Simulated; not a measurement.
Start of a relaxation of (B,Al)N alloy cell Al7BN8 (wurtzite start), prepared with a machine-learned potential:

```xyz
16
Lattice="6.1294 0.0000 0.0000 0.0000 5.3034 -0.0002 0.0000 -0.0002 4.9116" Properties=species:S:1:pos:R:3 pbc="T T T"
Al     0.0613     1.7689    -0.0003
Al     3.0034     1.7689    -0.0003
B      1.5324     4.4074    -0.0101
Al     4.5971     4.4336    -0.0118
Al     1.5324     0.8033     2.4392
Al     4.5971     0.9099     2.4622
Al     3.0099     3.5604     2.4335
Al     0.0548     3.5604     2.4335
N      0.0259     1.7701     1.8847
N      3.0389     1.7701     1.8847
N      1.5324     4.4110     1.6299
N      4.5971     4.4149     1.8843
N      1.5324     0.6761     4.3449
N      4.5971     0.9401     4.3410
N      2.9086     3.6156     4.3518
N      0.1561     3.6156     4.3518
```

Level of theory: PBE (plane waves to 420 eV, PAW). No spin–orbit coupling. Its k-point mesh 3×4×4, Fermi–Dirac width 0.01 eV.

Held fixed: nothing of the cell; free forces relaxed under 0.03 eV/Å.

Task: What does it relax into, and how much energy is released?

Result: The energy falls by 0.033 eV, and the end has space group Pm, which the start had and the run cannot lower.

```xyz
16
Lattice="6.1495 0.0000 0.0000 0.0000 5.3020 0.0023 0.0000 0.0021 4.9008" Properties=species:S:1:pos:R:3 pbc="T T T"
Al     0.0617     1.7621    -0.0082
Al     3.0131     1.7621    -0.0082
B      1.5374     4.4182     0.0100
Al     4.6121     4.4362    -0.0124
Al     1.5374     0.8157     2.4285
Al     4.6121     0.9032     2.4439
Al     3.0204     3.5601     2.4227
Al     0.0543     3.5601     2.4227
N      0.0207     1.7686     1.8852
N      3.0541     1.7686     1.8852
N      1.5374     4.4148     1.6242
N      4.6121     4.4089     1.8917
N      1.5374     0.6593     4.3463
N      4.6121     0.9479     4.3319
N      2.8949     3.6226     4.3498
N      0.1798     3.6226     4.3498
```
